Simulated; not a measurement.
Starting structure for CO on the 1x1 (0001) surface of hexagonal WC (cut with top plane W), one in a 2x2 cell, started at the site 'top W'.

```
CELL_PARAMETERS angstrom
      5.84411     0.00000     0.00000
     -2.92206     5.06115     0.00000
      0.00000     0.00000    28.00000
ATOMIC_POSITIONS crystal
  W  0.00000 0.00000 0.34912
  W  0.00000 0.50000 0.34912
  W  0.50000 0.00000 0.34912
  W  0.50000 0.50000 0.34912
  C  0.33333 0.16667 0.39763
  C  0.33333 0.66667 0.39763
  C  0.83333 0.16667 0.39763
  C  0.83333 0.66667 0.39763
  W  0.00000 0.00000 0.44911
  W  0.00000 0.50000 0.44911
  W  0.50000 0.00000 0.44911
  W  0.50000 0.50000 0.44911
  C  0.33333 0.16667 0.50000
  C  0.33333 0.66667 0.50000
  C  0.83333 0.16667 0.50000
  C  0.83333 0.66667 0.50000
  W  0.00000 0.00000 0.55089
  W  0.00000 0.50000 0.55089
  W  0.50000 0.00000 0.55089
  W  0.50000 0.50000 0.55089
  C  0.33333 0.16667 0.60237
  C  0.33333 0.66667 0.60237
  C  0.83333 0.16667 0.60237
  C  0.83333 0.66667 0.60237
  W  0.00000 0.00000 0.65088
  W  0.00000 0.50000 0.65088
  W  0.50000 0.00000 0.65088
  W  0.50000 0.50000 0.65088
  C  0.50000 0.00000 0.75660
  O  0.50000 0.00000 0.79767
```

Calculation: PBE (plane waves to 420 eV, PAW).

Set-up: 30 atoms, 8.4 Å thick at the start under the adsorbate (thin: gaps and levels are the slab's own); mesh 6x6x1; 0.1 eV smearing; dipole correction on; 12 atoms held, the rest relaxed; start symmetry kept, larger cells not searched; no spin, no spin-orbit, no U, no dispersion correction. Held atoms (counted from 1): 1, 2, 3, 4, 5, 6, 7, 8, 9, 10, 11, 12.

Which atoms move most when this structure relaxes, how far, and what energy is gained?

the energy falls by 1.51 eV. At the end it is bonded to W. In PBE it is, or lies within 0.03 eV of, the lowest of the starts that converged. Moves over a fifth of the largest (Å, atoms counted from 1):

```tsv
atom	Δx	Δy	Δz
C29	0.00	0.00	-0.85
O30	0.00	0.00	-0.84
```

Path of the relaxation:

```tsv
step	E − E_final (eV)	largest force component (eV/Å)
1	1.509	1.588
2	1.121	1.713
3	0.680	1.968
4	0.243	1.591
6	0.016	1.731
7	0.000	0.032
8	0.000	0.032
9	0.000	0.003
```
